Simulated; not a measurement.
Start from CuI in the zinc blende structure (space group F-43m, No. 216; a = 5.9390 Å).

Now apply this change: Ag takes the place of Cu on all its sites, then cell and atoms are relaxed.

Levels (PAW, earlier PAW set): PBEsol (420 eV, scalar-relativistic without spin-orbit coupling); r2SCAN (500 eV, without spin-orbit coupling); HSE06 (420 eV, scalar-relativistic without spin-orbit coupling); PBEsol+SOC (420 eV, noncollinear with spin-orbit coupling); HSE06+SOC (420 eV, spin-orbit coupling included).

One geometry, relaxed with PBEsol, under each level:

Notes on the quantities. electron mass: principal values; hole mass: degenerate bands, along [100].

The valence-band top lists the three highest levels at Γ (Kramers pairs under SOC), from the VBM.

```csv
level,band gap,lowest conduction level above the VBM at special points,valence-band top at Γ,electron mass,hole mass,pressure
PBEsol,1.20 eV,Γ 1.20 eV; L 2.64 eV; X 3.43 eV; U 3.82 eV,"0.00, 0.00, 0.00 eV",0.15 mₑ (at Γ),"0.18, 0.68, 0.68 mₑ (at Γ)",0.00 GPa
r2SCAN,1.82 eV,Γ 1.82 eV; L 3.22 eV; X 3.85 eV; U 4.29 eV,–,0.19 mₑ (at Γ),"0.25, 0.69, 0.69 mₑ (at Γ)",1.96 GPa
HSE06,…,…,–,–,–,–
PBEsol+SOC,0.97 eV,Γ 0.97 eV; L 2.41 eV; X 3.20 eV; U 3.56 eV,"0.00, 0.00, -0.66 eV",0.14 mₑ (at Γ),–,0.02 GPa
HSE06+SOC,2.21 eV,Γ 2.21 eV; L 3.64 eV; X 4.25 eV,"0.00, 0.00, -0.79 eV",–,–,–
```

Problem. Give the withheld HSE06 results.

Solution. 
- HSE06, band gap: 2.49 eV
- HSE06, lowest conduction level above the VBM at special points: Γ 2.49 eV; L 3.92 eV; X 4.52 eV

Single points use the geometry relaxed with PBEsol. Their cutoffs differ, which shifts pressures a little. Differences between runs with and without spin-orbit coupling are approximate. With I present, leaving out spin-orbit coupling can change the band edges. Masses are band curvatures over ±0.01 Å⁻¹ around the edge. Whether these cells are dynamically stable was not tested. The runs without spin-orbit coupling are not spin-polarised.
